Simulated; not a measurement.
rutile-type MgF2, cell Mg24F48, at 300 K and a fixed volume of 11.38 Å³/atom (total pressure 1.2 GPa in the classical run, on this k-sampling). The numbers are results of PBE (plane waves, PAW), not measurements. k-points: Γ only. The nuclei were sampled twice by Langevin dynamics: as classical particles (2.4 ps), and as quantum particles by path-integral MD with a ring of 6 beads (0.7 ps). The classical run's thermal shifts were scaled from its mean of 303 K to the target. k_BT = 25.9 meV. The U_iso values have statistical errors of 0.0001 to 0.0002 Å², and the quantum run is short: the lower U_iso of F with quantum nuclei is sampling noise, not a quantum effect.

```
quantity                                                              classical nuclei  quantum nuclei
--------------------------------------------------------------------  ----------------  --------------
kinetic energy of the nuclei (meV/atom)                                            ___             ___
potential energy above the static lattice (meV/atom)                            39 ± 1             ___
pressure above the static lattice's (GPa)                                  1.22 ± 0.01     1.60 ± 0.02
U_iso of F (mean-square displacement along one axis)                         0.0071 Å²       0.0068 Å²
U_iso of Mg (mean-square displacement along one axis)                              ___       0.0049 Å²
F-Mg bond: mean and spread (Å)                                            2.027, 0.072    2.027, 0.081
shift of the gap at the cell's Γ point from the static lattice (meV)               ___             ___
```

### Question
Fill in the missing entries.

### Answer

- kinetic energy of the nuclei (meV/atom), classical nuclei: 39
- kinetic energy of the nuclei (meV/atom), quantum nuclei: 46
- potential energy above the static lattice (meV/atom), quantum nuclei: 46 ± 1
- U_iso of Mg (mean-square displacement along one axis), classical nuclei: 0.0047 Å²
- shift of the gap at the cell's Γ point from the static lattice (meV), classical nuclei: -290
- shift of the gap at the cell's Γ point from the static lattice (meV), quantum nuclei: -390
